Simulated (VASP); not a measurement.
# BaTiO3: transverse stress against strain

BaTiO3 (tetragonal perovskite, P4mm, 13.501 Å³/atom and stress up to 0.19 GPa in the relaxed cell, c along z) under an equal strain ε along x and y, with z held. PBE in VASP (plane waves, PAW), 600 eV, 8×8×8 Γ-centred mesh, Gaussian smearing 0.05 eV; ions are relaxed, or left where forces stay under 0.02 eV/Å, within the symmetry of each cell. Against the start cell, which lies near the measured one, the relaxed cell differs by 5.0 % in volume and 4.6 % in c; the values below rest on it. Stress is positive for a compressed cell.

Here s stands for strain and y for stress zz.

| strain (%) | stress zz (GPa) |
|---|---|
| -3.00 | ? |
| -1.50 | 2.36 |
| -1.00 | 1.47 |
| -0.50 | 0.63 |
| 0.00 | -0.18 |
| 0.50 | -0.90 |
| 1.00 | -1.61 |
| 1.50 | -2.25 |

The 7 complete rows are fitted with a straight line, y against s. Means: s 0, y -0.069. About the means, the sum of products is -10.760 and the sum of squares of s is 7.0000; the slope is their ratio. Least squares gives y = -0.069 - 1.5371·s. Residuals (row less fit): 0.123, 0.002, -0.070, -0.111, -0.062, -0.004, 0.125; standard error 0.102 (degrees of freedom: 5). The slope gives the elastic constant 2C13 = 154 ± 4 GPa (± standard error of the fit, which holds the terms cut off).

Problem. Estimate the missing y (s = -3.00); what did the run itself give?

Solution. y = -0.069 - 1.5371 × (-3.0) = 4.542 GPa. The calculation gives 5.33 GPa, 0.788 GPa above the prediction (10.4 % of the range of y in the table). The row lies outside the fitted rows, so this is an extrapolation. From the scatter of the fitted rows alone, a prediction at this place has a standard error of 0.159 GPa, so the miss is 5.0 times that.

A polynomial of degree 2 through the 12 other runs of the series gives 5.29 there, so most of the miss is curvature that the fit leaves out. Rows are the converged runs of the series near zero and its far end, less any whose ions stayed unrelaxed beside relaxed ones; series whose fitted rows scatter by over a few per cent of the range, as at a crossing or softening among them, aren't shown in this form. Most that stay on the fit to the last digits aren't either.
